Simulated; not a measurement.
**SrO2 (I4/mmm, No. 139; structure not from a measured cell)**

Computed with PBEsol (plane waves, PAW).

Run with plane-wave cutoff 500 eV, 16×16×16 k mesh, gaussian smearing 0.02 eV, scalar-relativistic PAW data made under PBE.

Cell: relaxed at this level.

```
Property                                          Result
---------------------------  ---------------------------
equilibrium volume per atom                13.61 Å³/atom
lattice constant a                               3.514 Å
lattice parameter c                              6.614 Å
band gap                     2.75 eV (on the SCF k mesh)
```

Note: the relaxation could not lower the start's symmetry, so the cell can be a saddle point above a distorted one.

Spin–orbit coupling is not included.

Static lattice: no zero-point or thermal effects.

The result took roughly 60 core-seconds.

The program is a code for electronic structure.
